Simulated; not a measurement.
Starting structure for N on monolayer 1H WS2, one in a 3x3 cell, started at the site 'top S'.

```
CELL_PARAMETERS angstrom
      9.56220     0.00000     0.00000
     -4.78110     8.28111     0.00000
      0.00000     0.00000    22.50000
ATOMIC_POSITIONS crystal
  W  0.11111 0.22222 0.50000
  W  0.11111 0.55556 0.50000
  W  0.11111 0.88889 0.50000
  W  0.44444 0.22222 0.50000
  W  0.44444 0.55556 0.50000
  W  0.44444 0.88889 0.50000
  W  0.77778 0.22222 0.50000
  W  0.77778 0.55556 0.50000
  W  0.77778 0.88889 0.50000
  S  0.22222 0.11111 0.56983
  S  0.22222 0.44444 0.56983
  S  0.22222 0.77778 0.56983
  S  0.55556 0.11111 0.56983
  S  0.55556 0.44444 0.56983
  S  0.55556 0.77778 0.56983
  S  0.88889 0.11111 0.56983
  S  0.88889 0.44444 0.56983
  S  0.88889 0.77778 0.56983
  S  0.22222 0.11111 0.43017
  S  0.22222 0.44444 0.43017
  S  0.22222 0.77778 0.43017
  S  0.55556 0.11111 0.43017
  S  0.55556 0.44444 0.43017
  S  0.55556 0.77778 0.43017
  S  0.88889 0.11111 0.43017
  S  0.88889 0.44444 0.43017
  S  0.88889 0.77778 0.43017
  N  0.22222 0.11111 0.64983
```

Method: PBE (plane waves to 420 eV, PAW).

Slab: 28 atoms; k 2x2x1, smearing 0.01 eV, dipole-corrected; 1 atoms held, the rest relaxed; held to the part of the start's symmetry that mesh and held atoms allow; spin-polarised, no spin-orbit, no U, no dispersion correction. Held atoms (counted from 1): 5.

**Question.** Which atoms move most when this structure relaxes, how far, and what energy is gained?

**Answer.** the energy falls by 0.69 eV. At the end it is bonded to S. In PBE it is, or lies within 0.03 eV of, the lowest of the starts that converged. Moves over a fifth of the largest (Å, atoms counted from 1):

```csv
atom,Δx,Δy,Δz
N28,0.00,-0.07,-0.29
```

Path of the relaxation:

```csv
step,E − E_final (eV),largest force component (eV/Å)
1,0.688,3.714
2,0.404,3.525
3,0.201,2.784
4,0.075,1.535
5,0.010,0.324
7,0.000,0.073
8,0.000,0.005
```
